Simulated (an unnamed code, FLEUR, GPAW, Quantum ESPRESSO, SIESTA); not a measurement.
## Code comparison for CaSi2Ni2 (I4/mmm, 5 atoms in the cell)

Self-consistent single point.

```xyz
5
Lattice="-1.9814 1.9814 4.8205 1.9814 -1.9814 4.8205 1.9814 1.9814 -4.8205" Properties=species:S:1:pos:R:3 pbc="T T T"
Ca     0.0000     0.0000     0.0000
Si     0.0000     0.0000     6.0804
Si     0.0000     0.0000     3.5606
Ni     0.0000     1.9814     2.4102
Ni     1.9814     0.0000     2.4102
```

All programs got the same cell, k-point mesh and kind of occupations (in the unnamed code's words: kpoints.mp_grid.grid = 9 9 9; scf.occupations.method = gaussian; scf.occupations.width = 0.01 Ry); potentials, basis and cutoffs are each program's usual ones.

```csv
code,model,pressure (GPa),largest force (eV/Å),k-points,cutoff
FLEUR,"PBEsol, all-electron FLAPW (FLEUR), scalar-relativistic valence",–,0.023,75,Kmax 4.1 1/bohr
SIESTA,"GGA PBEsol, numerical atomic orbitals DZP, PseudoDojo PBEsol standard norm-conserving potentials (rewritten from UPF to PSML)",2.93,0.407,365,grid 350 Ry
unnamed code,"PBEsol, PAW files made with PBE",-1.94,0.002,75,default
GPAW,"PBEsol, GPAW PAW datasets PBEsol (made by gpaw-setup)",-0.93,0.077,75,800 eV
Quantum ESPRESSO,"PBEsol, PSlibrary PAW (PBE) pseudopotentials",-2.26,0.026,75,50 Ry
```

A dash marks a value that a program does not give, or that is left out as unsure.

The spread over the programs that give each value: pressure within 5.19 GPa; largest force within 0.405 eV/Å.

The starting cell comes from a database of computed structures (which also holds hypothetical and non-ambient phases and stackings), without a prior relaxation at this level. Its lattice was rescaled by a random factor within 2.5 % of one. On the unnamed code's run: Spin polarisation is off.

Why do the programs differ, and what cannot be compared?

Differences of this kind can come from the potentials, where these differ, and from what each basis and cutoff leave unconverged. The valence holds different numbers of electrons (FLEUR 50, SIESTA 54, the unnamed code 54, GPAW 50, Quantum ESPRESSO 38). The zero of total energies and Fermi levels follows the potentials and each program's conventions, so they are not compared here. SIESTA uses small atom-centred bases, whose incompleteness enters pressures, forces and empty levels differently from a plane-wave cutoff. FLEUR treats all electrons, but the usual bases taken here (sphere radii, linearisation, local orbitals, empty states) were not tested for convergence, so the values are no reference for the others. The unnamed code's pressure is given at a fixed set of plane waves, as the other plane-wave codes print theirs. The smearing widths are practically the same in all programs. The programs reduce the same mesh by symmetry to different extents, which changes the work and not the result. In the pressure, SIESTA (by 4.87) and GPAW (by 1.02) lie more than 1 GPa from the median of the plane-wave programs. In the force vectors, SIESTA (by 0.433) lies more than 0.08 eV/Å from the median of the plane-wave programs.

Left out of this page: ABINIT (stopped by limits of time or memory); Elk (not drawn, or without a comparable value).

Keys are those of the unnamed code.
